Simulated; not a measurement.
How far PBE and r2SCAN part for ZnSe, biaxial strain −1.58 %, plane normal [001], relaxed out of plane

The parent structure is ZnSe in the zinc blende structure (space group F-43m, No. 216; a = 5.733 Å). Axes: x, y, z lie along the cube axes.

(Cell as relaxed with PBE.)

Levels (PAW): PBE (420 eV, without spin-orbit coupling); r2SCAN (500 eV, scalar-relativistic without spin-orbit coupling).

Each level relaxes its own structure.

| base | PBE | r2SCAN |
|---|---|---|
| volume per atom | 23.55 Å³ | 22.73 Å³ |
| lattice parameter a | 5.733 Å | 5.665 Å |
| band gap | 1.15 eV | 1.87 eV |

Perturbation: biaxial strain −1.58 %, plane normal [001], relaxed out of plane (Cartesian); in-plane vectors clamped, the third vector and the atoms free.

```tsv
quantity	PBE	r2SCAN
mean in-plane stress (compression positive)	+1.2 GPa	+1.4 GPa
valley order (the lowest conduction-band minima on the path, energy above the VBM, named in the base's zone)	Γ 1.16 eV; L along [111] 2.46 eV	Γ 1.88 eV; L along [111] 3.02 eV; X along [010] 3.21 eV
ratio −ε⊥/ε∥	1.11	1.15
```

PBE's in-plane stress lies 0.13 GPa below r2SCAN's; both put the Γ valley lowest and L next; PBE's ratio −ε⊥/ε∥ lies 0.04 below r2SCAN's. Neither level is exact; r2SCAN is the comparison here, not a measurement.

Stability against distortions was not tested.
